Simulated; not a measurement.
The starting structures come from a database of crystals and need not be the phases stable at ambient conditions.

Consider the following.

```xyz
6
Lattice="4.3562 -2.4184 0.0000 4.3562 2.4184 0.0000 0.0000 0.0000 4.8121" Properties=species:S:1:pos:R:3 pbc="T T T"
V      4.3562    -1.3623     1.2030
V      4.3562     1.3623     3.6091
Au     2.9498     1.0695     1.2030
Au     5.7626    -1.0695     3.6091
Au     2.9498    -1.0695     3.6091
Au     5.7626     1.0695     1.2030
```

Space group of this cell: Cmcm. The cell is taken as given; by PBEsol its mean pressure is -8.9 GPa.

Signs of the converged moments (0: under 0.4 μB), in the order of the atoms: + + 0 0 0 0.

The collinear ferromagnetic order is imposed and was not compared with others. The moments are laid along axes of the conventional cell, in Cartesian components: c = (0.00, 0.00, 1.00); a = (1.00, 0.00, 0.00); b = (0.00, 1.00, 0.00). Mesh 12×12×10, Fermi-Dirac width 0.05 eV; energies are free energies at that width, and shape anisotropy is left out.

Task: Compute, with PBEsol with self-consistent spin-orbit coupling, the easy direction and the energies of the other directions.

Result: Lowest: c. E(a) − E(c) = 5.7 meV a cell (9.1 MJ/m³); E(b) − E(c) = 0.39 meV a cell (0.62 MJ/m³). The small difference between b and c was not checked on a denser mesh, so their order is tentative.

Task: The magnetisation is 0.34 MA/m. For turning the moments from the easy direction towards the next lowest one, give the anisotropy field and the hardness parameter κ = √(K/(μ₀M²)).

Result: With K ≈ 0.62 MJ/m³: μ₀H_a = 2K/M = 3.7 T and κ = 2.1, without thermal spin disorder.
